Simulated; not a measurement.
A computed series for TiO2: response to strain

Consider TiO2 in the rutile structure (space group P4_2/mnm, No. 136).

```yaml
crystal:
  lattice:
    - [4.64344, 0.00000, 0.00000]
    - [0.00000, 4.64344, 0.00000]
    - [0.00000, 0.00000, 2.96380]
  atoms:
    - { symbol: Ti, position: [0.00000, 0.00000, 0.00000] }
    - { symbol: Ti, position: [0.50000, 0.50000, 0.50000] }
    - { symbol: O, position: [0.30513, 0.30513, 0.00000] }
    - { symbol: O, position: [0.80513, 0.19487, 0.50000] }
    - { symbol: O, position: [0.19487, 0.80513, 0.50000] }
    - { symbol: O, position: [0.69487, 0.69487, 0.00000] }
```

Cartesian axes are those of the cell as printed.

Strains are applied to the cell and any free atomic positions relax; under biaxial strain the out-of-plane vector relaxes too.

Method: PBE (PAW; 420 eV plane waves; spin-orbit coupling left out).

| biaxial strain, plane normal [001], relaxed out of plane (%) | out-of-plane strain (%) |
|---|---|
| 0 | 0.00 |
| 0.6 | -0.36 |
| 1.2 | -0.71 |
| 1.8 | -1.03 |
| 2.4 | ? |
| 3 | -1.61 |

Question: Fit ε⊥ = −νε + γε² (strains in %) to the rows shown and predict the withheld row.

Answer: Least squares on the printed values gives ν = 0.62 (the biaxial Poisson response) and γ = 0.029 (largest residual 0.00 %); this predicts -1.33 %, and the run gives -1.33 %, in agreement.

No phonon test of stability was made. All final runs are without spin polarisation.
